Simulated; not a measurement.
The parent structure is CaSe in the rock salt structure (space group Fm-3m, No. 225; a = 5.8685 Å). Axes: x, y, z lie along the cube axes.

Computed with Kohn–Sham DFT with the PBEsol functional, run with PAW and 420 eV plane waves, scalar-relativistic without spin-orbit coupling.

Before the change:

| Item | Result |
|---|---|
| Band gap | 1.88 eV |
| Smallest direct gap | 2.85 eV |

The change: the cell is compressed by 0.50 % along z with no lateral relaxation; the atoms relax in the strained cell.

Question: Estimate the effect on the band gap, smallest direct gap, stress and energy relative to the base.

Answer: The band gap shrinks by 0.02 eV to 1.86 eV; the smallest direct gap falls by 0.02 eV, from 2.85 eV to 2.83 eV; the stress (xx, yy, zz, yz, xz, xy; compression positive) amounts to (0.09, 0.09, 0.61, 0.00, 0.00, 0.00) GPa; the energy stays essentially unchanged.

No phonon test of stability was made.
